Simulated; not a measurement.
SnTe: stress against strain

SnTe (rock salt, Fm-3m, 32.911 Å³/atom at rest) under an equal strain ε in the (001) plane with the normal axis free, as in a coherent film. PBE in a plane-wave DFT program (PAW, default set), 420 eV, 13×13×13 Γ-centred mesh, Fermi-Dirac smearing 0.05 eV; ions are relaxed within the symmetry of each cell. Stress is positive for a compressed cell.

Here s stands for strain and y for stress xx.

| strain (%) | stress xx (GPa) |
|---|---|
| -1.50 | 1.96 |
| -1.00 | 1.27 |
| -0.50 | 0.61 |
| 0.00 | 0.00 |
| 0.50 | -0.57 |
| 1.00 | -1.10 |
| 1.50 | -1.60 |
| 3.00 | ? |

Taking a straight line for y over the 7 complete rows: Means: s 0, y 0.081. About the means, the sum of products is -8.3000 and the sum of squares of s is 7.0000; the slope is their ratio. Least squares gives y = 0.081 - 1.1857·s. Residuals (row less fit): 0.100, 0.003, -0.064, -0.081, -0.058, 0.005, 0.098; standard error 0.082 (degrees of freedom: 5). The slope gives the biaxial elastic modulus of this plane = 119 ± 3 GPa.

Q: Estimate the missing y (s = 3.00); what did the run itself give?

A: y = 0.081 - 1.1857 × 3.0 = -3.476 GPa. The calculation gives -2.89 GPa, 0.586 GPa above the prediction (12.1 % of the range of y in the table). The row lies outside the fitted rows, so this is an extrapolation. From the scatter of the fitted rows alone, a prediction at this place has a standard error of 0.128 GPa, so the miss is 4.6 times that.

One order more, fitted to all 13 runs of the series, follows each within 0.02, so the miss is the next term of a smooth law. This level leaves no gap over 0.05 eV at strain -1.50, -1.00, -0.50, where the mesh may be coarse. SnTe stands in this structure, which distorts at low temperature. Rows are the converged runs of the series near zero and its far end; series whose fitted rows scatter by over a few per cent of the range, as at a crossing or softening among them, aren't shown in this form. Most that stay on the fit to the last digits aren't either.
